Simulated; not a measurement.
# Defect calculation: Cu vacancy + Zr on the Cu site (V_Cu+Zr_Cu) in fcc Cu

All values below come from PBE, PAW (plane waves to 420 eV). Set-up: 32-site cell; 6×6×6 shifted k-points; start: the Cu site; Cu 2.57 Å away; no Hubbard U; not converged in cell size; the relaxation kept the symmetry of the starting site; relaxed from one start, so a lower configuration may exist.

Neighbours after relaxation, in Å: of the emptied site: Zr 2.17, Cu 2.48, Cu 2.48, Cu 2.51, Cu 2.51, Cu 2.51, Cu 2.51, Cu 2.53 (the shell may go on); of the Zr atom: Cu 2.58, Cu 2.58, Cu 2.58, Cu 2.58, Cu 2.67, Cu 2.67, Cu 2.77, Cu 2.77 (the shell may go on).

Formation energies E_f are those of the neutral cell. Chemical conditions: impurity bounded by its compound with the host (Δμ(Cu) = 0.00 eV, Δμ(Zr) = -0.22 eV, bounded by Zr2Cu (I4/mmm); only phases computed here count; the Cu-rich compounds that really coexist with copper, such as Cu5Zr, are left out, and would lower Δμ(Zr) and raise E_f). Reference phases: Cu: fcc Cu, Zr: hcp Zr.

```tsv
charge	moment (μB)	point group	largest move off a lattice site (Å)	E_f, impurity bounded by its compound with the host (eV)
0	not spin-polarised	C2v	0.39	1.43
```

Point groups are those of the whole cell at tolerances of 0.03 and 0.1 Å ("near" where only the looser one holds); none is given for unsettled states.

All states together cost about 50 core-minutes (a rough figure).
